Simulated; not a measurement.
BN (I-4m2), PBE, rigid bands run with an electronic-structure code: Condition of this run: biaxial stress in (001) of 27 GPa (compression positive) (the target of the relaxation). band gap 4.15 eV, N_c = 1.47e19 cm⁻³ and N_v = 4.68e19 cm⁻³ at 300 K, conductivity masses along x (a = (0.00, 1.75, 1.83) Å; b = (1.75, 0.00, 1.83) Å; c = (1.75, 1.75, 0.00) Å) of 0.445 mₑ (electrons) and 0.569 mₑ (holes). Take k_BT = 0.02585 eV.

**Question.** What thermal injection velocity √(2k_BT/πm) limits a ballistic channel along the direction named?

**Answer.** 8.07e6 cm/s for electrons and 7.13e6 cm/s for holes, a ratio of √(m_h/m_e) = 1.13, for dilute carriers.

**Question.** Find the intrinsic carrier density and the intrinsic Fermi level.

**Answer.** n_i = √(N_c N_v) exp(−E_g/2k_BT) = 2.62e19 × exp(−80.26) = 3.6e-16 cm⁻³. The level lies (k_BT/2) ln(N_v/N_c) = 15 meV from mid-gap (positive towards the conduction band). Each 0.1 eV added to the gap lowers n_i by a factor of 6.9.

**Question.** A film of it is 3 nm thick, with its normal along the direction named. Estimate the confinement energies in an infinite well.

**Answer.** ħ²π²/(2m t²) = 0.376 eV·nm²/(m/mₑ × t²) gives 93.9 meV for electrons and 73.4 meV for holes, so the gap would widen to about 4.32 eV. Finite barriers and nonparabolic bands lower this, and with several valleys or bands the heaviest mass along the normal sets the lowest level, not this average.

Rigid, parabolic bands with the computed gap; masses take one relaxation time for all states. Spin-orbit coupling is left out. Geometry: cell and atoms relaxed with PBEsol.
